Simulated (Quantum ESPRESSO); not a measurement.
A self-consistent single point of the (100) slab of CaF2 (cut from a parent of space group no. 225; 12 atoms in the cell) with Quantum ESPRESSO.

Method: LDA (PZ), GBRV 1.5 ultrasoft (LDA) pseudopotentials (plane waves; Quantum ESPRESSO).

```
CaF2
1.0
    3.86884     0.00000     0.00000
   -3.86884     3.86884     0.00000
    0.00000     0.00000    19.65310
Ca F
4 8
Direct
  0.00000   0.00000   0.46491
  0.00000   0.50000   0.32458
  0.00000   0.00000   0.74559
  0.00000   0.50000   0.60525
  0.50000   0.00000   0.25441
  0.50000   0.50000   0.25441
  0.50000   0.50000   0.39475
  0.50000   0.00000   0.39475
  0.50000   0.00000   0.53509
  0.50000   0.50000   0.53509
  0.50000   0.50000   0.67542
  0.50000   0.00000   0.67542
```

Reference input (self-consistent single point, DFT, LDA (PZ), plane waves, GBRV 1.5 ultrasoft (LDA) pseudopotentials): ecutwfc = 40 Ry; ecutrho = 200 Ry; occupations = smearing; smearing = mp; degauss = 0.0099958 Ry; potentials = {Ca: ca_lda_v1.uspp.F.UPF, F: f_lda_v1.4.uspp.F.UPF}; K_POINTS = automatic 5 5 1 0 0 0; conv_thr = 1e-08 Ry; mixing_beta = 0.4. This run's input differs from it in these lines:

```diff
@@ -16,3 +16,3 @@
  smearing = 'mp'
- degauss = 0.0099958
+ degauss = 0.02205
 /
```

Output, abridged:

```
     Self-consistent Calculation

     iteration #  1     ecut=    40.00 Ry     beta= 0.40

     negative rho (up, down):  1.207E-05 0.000E+00

     total energy              =    -688.63306571 Ry
     estimated scf accuracy    <       3.28983352 Ry

     iteration #  2     ecut=    40.00 Ry     beta= 0.40

     negative rho (up, down):  5.357E-05 0.000E+00

     total energy              =    -676.90923339 Ry
     estimated scf accuracy    <     431.47994653 Ry

     iteration #  3     ecut=    40.00 Ry     beta= 0.40

     negative rho (up, down):  1.978E-05 0.000E+00

     total energy              =    -689.94723736 Ry
     estimated scf accuracy    <       0.68699260 Ry

   [... 28 blocks of this kind left out ...]

     iteration # 32     ecut=    40.00 Ry     beta= 0.40

     negative rho (up, down):  7.854E-05 0.000E+00

     total energy              =    -689.78246203 Ry
     estimated scf accuracy    <       0.00000002 Ry

     iteration # 33     ecut=    40.00 Ry     beta= 0.40

     negative rho (up, down):  7.863E-05 0.000E+00
     End of self-consistent calculation

     the Fermi energy is     0.4775 ev

!    total energy              =    -689.78246203 Ry
     estimated scf accuracy    <          1.4E-10 Ry
     smearing contrib. (-TS)   =       0.00098188 Ry
     internal energy E=F+TS    =    -689.78344390 Ry

     convergence has been achieved in  33 iterations

     negative rho (up, down):  7.863E-05 0.000E+00

     Forces acting on atoms (cartesian axes, Ry/au):

     atom    1 type  1   force =     0.00000000    0.00000000   -0.06594724
     atom    2 type  1   force =     0.00000000    0.00000000   -0.06568302
     atom    3 type  1   force =     0.00000000    0.00000000   -0.06557113
     atom    4 type  1   force =     0.00000000    0.00000000   -0.06482530
     atom    5 type  2   force =     0.00000000    0.00000000    0.03086896
   [... lines left out ...]
     Total force =     0.160497     Total SCF correction =     0.000035
   [... lines left out ...]

     negative rho (up, down):  7.863E-05 0.000E+00
          total   stress  (Ry/bohr**3)                   (kbar)     P=      -47.42
  -0.00030173   0.00000000   0.00000000          -44.39        0.00        0.00
   0.00000000  -0.00030173   0.00000000            0.00      -44.39        0.00
   0.00000000   0.00000000  -0.00036368            0.00        0.00      -53.50

   JOB DONE.
```

The run converged in 33 iterations. Against the reference run the free energy hardly moves (within 1 meV/atom) and the largest force goes from 1.790 to 1.696 eV/Å.

The starting cell comes from a database of computed structures (which also holds hypothetical and non-ambient phases and stackings), without a prior relaxation at this level. The slab is cut from that crystal, and its faces are unrelaxed. Its lattice was rescaled in the plane by a random factor within 2.5 % of one. Spin polarisation is off, though cut faces can carry moments; the slab shows no gap. The two faces of this cut differ, and no dipole correction was used. Forces in this geometry exceed 1 eV/Å.

Cost on one core of a shared machine: roughly 3 min.
